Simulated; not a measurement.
# A self-consistent single point of the (001) slab of Sn (cut from a parent of space group no. 227; 4 atoms in the cell) with the unnamed code

Method of the run: PBE (plane waves, PAW; the unnamed code).

The input file:

Unnamed-code input:
```yaml
crystal:
  lattice:
    - [4.633127, 0.000000, 0.000000]
    - [-4.633127, 4.633127, 0.000000]
    - [0.000000, 0.000000, 16.927500]
  atoms:
    - { symbol: Sn, position: [0.000000, 0.000000, 0.451484] }
    - { symbol: Sn, position: [0.500000, 0.000000, 0.354453] }
    - { symbol: Sn, position: [0.000000, 0.500000, 0.645547] }
    - { symbol: Sn, position: [0.500000, 0.500000, 0.548516] }
basis:
  ecutwfc: 420.0 eV
kpoints:
  mp_grid:
    grid: [10, 10, 1]
hamiltonian:
  xc: pbe
  pseudopotentials:
    kind: paw
scf:
  occupations:
    method: cold
    width: 0.2 eV
output:
  forces: true
  eigenvalues: true
  stress: true
```

The program printed (abridged):

```
Pseudopotentials: kind: paw
Pseudopotential: Sn, paw, valence charge 14
Crystal: 4 atoms, lattice volume = 363.363 Å³
Basis set: ecut = 420 eV, 7129 PW (Γ), exchange–correlation on 64×90×240 points (8 copies of the dense FFT grid, shifted against one another)
Bands: 34, of which v1, the nominal top of the filled ones, is band 28 counted from 1 (27 counted from 0)
Symmetry: 8 space group operations
Space group: Pmma (ITA 51), of the structure as read, at distance tolerance 7.1e-5 Å
k-points: 36 of 100
Initial density: superposition of atomic densities (neutral atoms: chi_scale 0, normalization atom), corrected by the library's trained network
Initial wavefunctions: pseudopotential atomic-orbital guess
Eigensolver: davidson
Functional: x = pbe(κ = 0.804, μ = 0.2195149727645171), c = pbe(β = 0.06672455060314922)
SCF iter   1: F=—  HF=-24094.588724 eV  |F-HF|=—  |Δ(HF+E_count)|=         —  Δρ=2.16e-3  dr2=6.25e-2  ethr=1.77e-3  ⟨swp⟩=6.7  Hψ=5376  notcnv=0
all-band conjugate gradients solve this SCF's bands
preconditioner: auto → LDOS
SCF iter   2: F=—  HF=-24094.576147 eV  |F-HF|=—  |Δ(HF+E_count)|=   1.26e-2  S|Δr|=    0.00e0  Δρ=9.23e-4  dr2=3.65e-3  ethr=1.12e-4  ⟨swp⟩=3.0  Hψ=2550  notcnv=0  defer=2
SCF iter   3: F=—  HF=-24094.577420 eV  |F-HF|=—  |Δ(HF+E_count)|=   1.27e-3  S|Δr|=    0.00e0  Δρ=5.93e-4  dr2=1.97e-3  ethr=6.52e-6  ⟨swp⟩=2.0  Hψ=2210  notcnv=0  defer=2
SCF iter   4: F=—  HF=-24094.576861 eV  |F-HF|=—  |Δ(HF+E_count)|=   5.59e-4  S|Δr|=    0.00e0  Δρ=1.76e-4  dr2=1.78e-4  ethr=3.51e-6  ⟨swp⟩=2.0  Hψ=2209  notcnv=0  defer=2
SCF iter   5: F=—  HF=-24094.576897 eV  |F-HF|=—  |Δ(HF+E_count)|=   3.60e-5  S|Δr|=    0.00e0  Δρ=3.47e-5  dr2=6.57e-6  ethr=3.18e-7  ⟨swp⟩=2.0  Hψ=2053  notcnv=0  defer=2
SCF iter   6: F=—  HF=-24094.576931 eV  |F-HF|=—  |Δ(HF+E_count)|=   3.37e-5  S|Δr|=    0.00e0  Δρ=1.51e-5  dr2=1.18e-6  ethr=1.17e-8  ⟨swp⟩=2.0  Hψ=2228  notcnv=0  defer=2
SCF iter   7: F=-24094.576931 eV  HF=-24094.576931 eV  |F-HF|=7.98e-8  |Δ(HF+E_count)|=   3.95e-8  S|Δr|=    0.00e0  Δρ=3.79e-6  dr2=6.53e-8  ethr=1.79e-10  ⟨swp⟩=8.5  Hψ=6765  notcnv=0
SCF 1 converged in 7 iterations: F = -24094.576931 eV  dr2 = 6.53e-8
SCF converged after 7 iterations
Stability not checked (fill_not_monotonic)
Free energy (F): -24094.576931 eV
Harris-Foulkes:  -24094.576931 eV  (|F-HF|=7.98e-8)
Internal energy: -24094.604470 eV  (E = F + TS)
E sigma→0 (E₀):  -24094.586110 eV
Entropy (-TS):   0.027539 eV (6.885 meV/atom)
Fermi energy:    -0.004708 eV
--- Per-component energies (eV) ---
  E_band       = -903.372588
  E_kinetic    = 743.335087
  E_local      = -19015.485732  (includes V_loc(G=0)·N_el)
  E_nonlocal   = -129.612535
  E_hartree    = 9648.502072
  E_xc         = -1526.760202
  E_vxc        = -379.139479  (∫ρ·V_xc dr)
  E_paw        = -16544.108038  (= ΣΔE_a)
  E_vpaw       = -1419.485324  (= ΣTr[D̂ρ^β])
  E_aug_tail   = -0.000002  (compensation charges beyond the density's cutoff)
  E_ewald      = 2729.524880
  E_smearing   = 0.027539  (= −TS)
  E_closure    = -0.000000  (closes the sum)
  Σ components = -24094.576931   (vs F -24094.576931, Δ=0.00e0)
--- Forces (eV/Å), atoms counted from 1 ---
  atom   1  Sn     0.00000000     0.00000000    -0.30054110
  atom   2  Sn     0.00000000     0.00000000    -0.12756008
  atom   3  Sn     0.00000000     0.00000000     0.12756008
  atom   4  Sn     0.00000000     0.00000000     0.30054110
  max |Σ_I F_I| component: 5.55e-17 eV/Å
--- Stress (GPa, compression-positive) ---
        0.268283       0.000000       0.000000
        0.000000       0.034444       0.000000
        0.000000       0.000000       0.495092
  P = ⅓ Tr σ = 0.2659 GPa (2.659 kbar)
  The stress holds the Pulay correction. Without it, at fixed plane waves, as pw.x and ABINIT print it: P = 0.2569 GPa
--- Band table (eV; the first three rows and the last of 36) ---
  k-point 0: bands = ["-21.2816", "-21.2747", "-21.2331", "-21.2244", "-21.2179", "-21.2073", "-21.1991", "-21.1938", "-21.1697", "-21.1436", "-21.1027", "-20.9871", "-20.9837", "-20.9431", "-20.8529", "-20.8243", "-20.8059", "-20.7971", "-20.7948", [...]
  k-point 1: bands = ["-21.2813", "-21.2765", "-21.2331", "-21.2220", "-21.2192", "-21.2065", "-21.1992", "-21.1941", "-21.1701", "-21.1387", "-21.1030", "-20.9943", "-20.9792", "-20.9411", "-20.8601", "-20.8329", "-20.7995", "-20.7946", "-20.7909", [...]
  k-point 2: bands = ["-21.2807", "-21.2798", "-21.2329", "-21.2222", "-21.2160", "-21.2048", "-21.1996", "-21.1947", "-21.1688", "-21.1280", "-21.1040", "-21.0153", "-20.9661", "-20.9352", "-20.8726", "-20.8483", "-20.7939", "-20.7906", "-20.7814", [...]
  k-point 35: bands = ["-21.2996", "-21.2919", "-21.2520", "-21.2128", "-21.2070", "-21.2002", "-21.1970", "-21.1672", "-21.1373", "-21.1092", "-21.0999", "-21.0655", "-20.9511", "-20.8954", "-20.8819", "-20.8761", "-20.8352", "-20.8114", [...]
```

The run converged in 7 iterations.

The starting cell comes from a database of computed structures (which also holds hypothetical and non-ambient phases and stackings), without a prior relaxation at this level. The slab is cut from that crystal, and its faces are unrelaxed. Its lattice was rescaled in the plane by a random factor within 2.5 % of one.

Cost on one core of a shared machine: roughly 50 s.
